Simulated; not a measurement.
The starting structures come from a database of crystals and need not be the phases stable at ambient conditions.

# Evanescent states of LaVO4 (I4_1/amd, 12 atoms a cell, 15.2 Å³ an atom) along the normal of (110)

These are r2SCAN (plane waves, PAW) values and carry that method's errors.

The gap is the functional's own. No spin-orbit coupling. Mid-gap values are those at the computed energy nearest the middle.

Energies count from the valence-band top; κ is the least over a 6×6 mesh across the current.

```
E (eV)  κ (1/Å)  where
------  -------  -----
0.09      0.173  off Γ
0.26      0.293  off Γ
0.42      0.372  off Γ
0.59      0.433  off Γ
0.77      0.479      Γ
0.94      0.495      Γ
1.10      0.508      Γ
1.27      0.519      Γ
1.45      0.528      Γ
1.61      0.526      Γ
1.78      0.521      Γ
1.96      0.512      Γ
2.12      0.499      Γ
2.29      0.482      Γ
2.46      0.460      Γ
2.63      0.431      Γ
2.81      0.394      Γ
2.98      0.344      Γ
3.15      0.273      Γ
3.31      0.151      Γ
```

Question: How thick must the barrier be to attenuate the transmission by 10^4 when the electrodes' Fermi level lies at 3.31 eV, and what attenuation does that film give at 1.78 eV?

Answer: d = 4 ln 10 / (2 × 0.151) = 30.5 Å. At 1.78 eV it gives 4 × 0.521/0.151 = 13.8 decades.
